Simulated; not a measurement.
KTaO3: response to strain and stress

Take KTaO3 in the cubic perovskite structure (space group Pm-3m, No. 221; a = 3.985 Å) as the base. Axes: x, y, z lie along the cube axes.

Strains are applied to the cell and any free atomic positions relax; under stress the whole cell relaxes.

Computed with PBEsol (plane waves to 420 eV, PAW, no spin-orbit coupling).

Candidates:
(a) uniaxial stress, 1 GPa tension along x
(b) strain tensor (xx, yy, zz, yz, xz, xy) = (−0.50, +0.93, +0.99, −0.53, −0.07, +0.28) %
(c) uniaxial strain ε_xx = +5.34 %

Before the change:

The smallest direct gap comes out as 2.75 eV.

Order them by smallest direct gap, lowest first.

(c) uniaxial strain ε_xx = +5.34 % (2.54 eV), (b) strain tensor (xx, yy, zz, yz, xz, xy) = (−0.50, +0.93, +0.99, −0.53, −0.07, +0.28) % (2.68 eV), (a) uniaxial stress, 1 GPa tension along x (2.74 eV)

Spin-orbit coupling, missing from the scalar runs, can matter with Ta. Beyond what the load breaks, stability against distortions was not tested.

The program is a code for electronic structure.
